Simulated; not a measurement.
Consider this model of liquid or glassy (it is in mid-quench) Hf32La4O70. The frame is taken from the quench, at a set temperature of 1485 K (mean kinetic temperature of the ramp that ends there 1605 K), run with the CHGNet potential and a short-range wall. O atoms were pushed apart under 1.9 Å during the dynamics, to hinder bonds among them. The volume is set by the preparation, not predicted. It is a model cell: composition and starting density were chosen by hand, and all elements were melted together. The stretch lasted under a few ps.

```
CELL_PARAMETERS angstrom
     11.43079     0.00000     0.00000
      0.00000    11.43079     0.00000
      0.00000     0.00000    11.43079
ATOMIC_POSITIONS crystal
  Hf 0.70123 0.22441 0.94364
  Hf 0.27532 0.43068 0.77964
  Hf 0.97707 0.90527 0.30084
  Hf 0.43723 0.23710 0.86623
  Hf 0.21797 0.08770 0.96083
  Hf 0.53766 0.74067 0.60389
  Hf 0.49925 0.29318 0.30735
  Hf 0.44177 0.59129 0.33332
  Hf 0.25979 0.85404 0.45832
  Hf 0.47588 0.01893 0.10136
  Hf 0.88097 0.68720 0.06920
  Hf 0.76164 0.94583 0.13185
  Hf 0.67570 0.12152 0.66096
  Hf 0.51958 0.95193 0.41703
  Hf 0.00491 0.38183 0.97266
  Hf 0.58188 0.69798 0.12307
  Hf 0.05287 0.51503 0.21745
  Hf 0.34277 0.47011 0.06935
  Hf 0.98008 0.17050 0.14211
  Hf 0.91190 0.59930 0.75593
  Hf 0.40898 0.96621 0.71738
  Hf 0.78530 0.39804 0.17985
  Hf 0.10251 0.07435 0.58022
  Hf 0.94130 0.03262 0.85752
  Hf 0.85188 0.89768 0.57384
  Hf 0.37527 0.73343 0.90142
  Hf 0.10059 0.80331 0.81886
  Hf 0.62521 0.51903 0.86838
  Hf 0.11930 0.58712 0.54225
  Hf 0.75684 0.18109 0.39525
  Hf 0.25754 0.08626 0.25606
  Hf 0.22773 0.32970 0.44804
  La 0.93495 0.30528 0.66849
  La 0.81493 0.61610 0.43698
  La 0.27168 0.78575 0.17373
  La 0.50804 0.40890 0.59054
  O  0.47836 0.84330 0.05647
  O  0.77152 0.57894 0.89536
  O  0.04384 0.34348 0.14796
  O  0.80754 0.96360 0.73412
  O  0.83213 0.06480 0.02226
  O  0.47302 0.62764 0.50889
  O  0.09013 0.07287 0.20682
  O  0.23071 0.71546 0.98468
  O  0.38668 0.92310 0.31191
  O  0.89178 0.83998 0.17337
  O  0.96471 0.50584 0.58469
  O  0.39269 0.61926 0.14828
  O  0.35636 0.07252 0.85782
  O  0.16326 0.47735 0.37152
  O  0.89079 0.48978 0.29951
  O  0.93182 0.50120 0.07577
  O  0.23854 0.99052 0.64279
  O  0.55684 0.11837 0.38770
  O  0.76477 0.05170 0.52284
  O  0.51104 0.05504 0.60568
  O  0.66302 0.39698 0.04364
  O  0.34008 0.59122 0.82991
  O  0.65075 0.82195 0.52231
  O  0.07834 0.64148 0.72146
  O  0.00899 0.87867 0.71144
  O  0.23837 0.47303 0.60204
  O  0.52691 0.61084 0.97830
  O  0.42842 0.87838 0.55069
  O  0.87418 0.23749 0.25507
  O  0.71669 0.78372 0.02633
  O  0.09969 0.94391 0.91832
  O  0.42030 0.40818 0.92550
  O  0.17249 0.46318 0.03547
  O  0.40013 0.41962 0.21382
  O  0.65575 0.27689 0.56460
  O  0.98717 0.00445 0.48613
  O  0.39932 0.29505 0.45341
  O  0.57991 0.14846 0.03882
  O  0.94340 0.71837 0.89902
  O  0.40983 0.14927 0.19999
  O  0.63473 0.56258 0.69671
  O  0.85092 0.03506 0.27951
  O  0.04841 0.10624 0.73637
  O  0.28132 0.24594 0.95410
  O  0.53963 0.72735 0.29614
  O  0.37969 0.29504 0.70753
  O  0.11482 0.40309 0.81922
  O  0.27866 0.05729 0.42876
  O  0.85479 0.26418 0.50205
  O  0.83047 0.18392 0.82488
  O  0.59539 0.09850 0.80868
  O  0.30591 0.99855 0.08149
  O  0.61397 0.95974 0.21673
  O  0.68571 0.29664 0.28108
  O  0.61293 0.34428 0.84871
  O  0.19317 0.73489 0.56088
  O  0.31534 0.71762 0.35618
  O  0.51987 0.81347 0.78094
  O  0.84136 0.71393 0.62619
  O  0.04327 0.68997 0.15243
  O  0.92227 0.43466 0.82655
  O  0.14978 0.87123 0.29829
  O  0.11369 0.24296 0.54901
  O  0.06032 0.17245 0.95818
  O  0.29070 0.83344 0.78960
  O  0.88035 0.81543 0.39952
  O  0.71865 0.58742 0.17078
  O  0.84744 0.28830 0.04417
  O  0.53889 0.45539 0.36721
  O  0.20272 0.24799 0.29967
```

Method: PBE, scalar-relativistic without spin-orbit coupling (plane waves to 420 eV, PAW). Sampling: the zone centre alone; Fermi-Dirac width 0.1 eV; no spin polarisation.

Question: What static pressure (without the ions' kinetic part) does the frame have on this sampling and cutoff?

Answer: 0.92 GPa

Question: What forces act on the atoms?

Answer: 
```tsv
atom	Fx	Fy	Fz
Hf1	2.07	2.10	1.01
Hf2	-1.44	1.62	0.89
Hf3	1.05	3.58	1.51
Hf4	1.67	0.36	-0.39
Hf5	-1.96	-0.58	-1.32
Hf6	0.93	-0.09	6.02
Hf7	0.37	-1.30	-0.54
Hf8	-0.90	1.28	-0.69
Hf9	1.14	1.93	-1.02
Hf10	3.49	-0.39	1.04
Hf11	-1.47	-1.74	-2.83
Hf12	-0.19	0.71	-0.37
Hf13	-0.93	-0.08	-0.37
Hf14	1.93	2.30	-0.88
Hf15	2.23	-0.90	-1.19
Hf16	1.02	0.50	-1.75
Hf17	-0.23	-2.16	-1.70
Hf18	-1.05	0.80	-2.95
Hf19	-4.52	3.82	-1.24
Hf20	-1.57	0.80	0.92
Hf21	-0.82	-0.78	0.61
Hf22	-0.69	-0.41	-3.12
Hf23	3.75	0.34	1.06
Hf24	-0.89	1.04	-2.33
Hf25	0.14	-0.24	1.99
Hf26	2.81	1.19	0.24
Hf27	2.96	-3.21	0.84
Hf28	-0.71	-0.68	1.07
Hf29	0.70	-2.24	2.46
Hf30	1.85	-0.25	-1.11
Hf31	0.23	0.25	4.00
Hf32	-0.91	-1.55	-0.79
La33	1.10	-0.10	0.30
La34	-0.93	0.45	0.84
La35	0.00	-0.17	-2.30
La36	1.90	0.44	-0.31
O37	-0.97	-0.44	-0.29
O38	2.28	1.38	0.17
O39	0.26	-1.24	1.27
O40	0.09	1.16	-0.16
O41	0.76	-1.26	-0.13
O42	-1.42	-2.71	-1.26
O43	1.38	-3.23	0.40
O44	-0.70	1.08	0.59
O45	0.24	0.20	-0.96
O46	-0.68	-1.28	-2.35
O47	-0.84	0.85	-0.87
O48	0.43	1.09	0.96
O49	1.11	-0.94	-1.13
O50	-1.24	2.01	0.08
O51	1.91	1.45	1.08
O52	-1.11	2.97	0.26
O53	1.33	-0.68	-0.54
O54	1.02	0.78	-0.74
O55	-0.76	-1.85	-0.07
O56	1.81	0.31	-0.21
O57	0.43	-0.58	0.88
O58	-0.69	-3.19	-2.46
O59	2.08	1.74	-2.14
O60	0.30	-0.15	0.08
O61	-1.75	1.52	-2.15
O62	0.30	-0.21	-0.32
O63	-0.63	1.17	0.11
O64	-2.06	-2.71	-0.60
O65	0.09	0.92	1.20
O66	1.09	1.36	2.63
O67	-0.91	1.79	1.26
O68	-0.60	-0.79	-0.84
O69	0.50	1.00	1.20
O70	0.18	-2.66	2.17
O71	-1.09	-0.99	1.13
O72	-1.48	-2.76	-1.55
O73	-0.35	0.58	-0.13
O74	-1.52	-1.21	-0.21
O75	1.23	0.48	0.62
O76	0.80	1.63	0.56
O77	-1.54	0.25	-1.15
O78	-0.35	-1.56	-1.03
O79	-1.72	1.00	1.01
O80	0.68	0.57	0.42
O81	1.00	-0.67	-0.33
O82	-0.23	0.26	1.73
O83	2.16	-1.09	-0.02
O84	-2.12	-0.79	0.24
O85	1.02	0.25	-0.32
O86	0.18	-0.22	-1.61
O87	-1.26	1.52	1.87
O88	-2.37	-0.29	0.90
O89	-0.80	0.09	-0.15
O90	-3.88	0.54	0.71
O91	-0.78	-2.62	-2.39
O92	-0.20	1.38	-0.86
O93	-1.13	-0.80	1.33
O94	-1.54	0.57	-2.06
O95	0.34	-0.19	-0.93
O96	0.13	-2.23	1.62
O97	-2.07	0.66	-0.97
O98	-0.14	0.59	2.56
O99	0.53	1.25	-0.32
O100	-1.69	0.32	1.31
O101	-1.04	0.42	-0.20
O102	-0.78	-2.71	2.14
O103	0.90	0.99	0.22
O104	1.11	-0.02	-1.24
O105	1.82	-0.65	1.89
O106	0.85	-0.07	0.47
```
(forces in eV/Å)
